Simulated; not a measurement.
Consider the surface energy of the Rh(111) slab, the mean of its two faces. Reaction: 27 Rh (fcc) → cell A.

A: a slab of Rh (fcc, Fm-3m) cut along (111), 27 atoms, hexagonal cell of 2.71 Å (6.4 Å²), symmetry P-3m1 within 0.02 Å, 57.4 Å thick under 16 Å of vacuum, in-plane vectors held at the crystal's; planes from bottom to top: Rh × 27; all atoms within 0.5 Å of the crystal's sites, in a cell too small to show a reconstruction; spin state with PBE: run without spin.

Setting: static, neutral cells (PAW) whose structures rest at the PBE level. The program runs with its default PAW set. Other levels take these structures. The lattices are those relaxed with PBE, so at other levels the solids can be strained, which adds to the spread. Larger cells are relaxed from a start prepared with the learned potential CHGNet till forces fall under 0.03 eV/Å, which some starts already meet. A dispersion term was computed beside PBE (D3(BJ)) and r2SCAN (D4) and is taken off here; RPBE was run without one. The PAW files were made for PBE and serve at the other functionals too. Space groups of crystals are read within 0.01 Å.

Measured surface energy, not of this face alone: 2.70 J/m² (liquid surface tension extrapolated to 0 K by a phenomenological method; average over faces; as tabulated in Patra and co-workers, 2017, arXiv:1702.08515). It is no value for one ideal face, so it sets the scale and ranks no level.

### Question
What do the levels (PBE, RPBE, r2SCAN) give beside the measured value?

### Answer
| Level | computed (J/m²) | computed less measured |
|---|---|---|
| PBE | 2.05 | -0.65 |
| RPBE | 1.81 | -0.89 |
| r2SCAN | 2.27 | -0.43 |

The levels shown span 0.46 J/m², from RPBE (1.81) to r2SCAN (2.27).
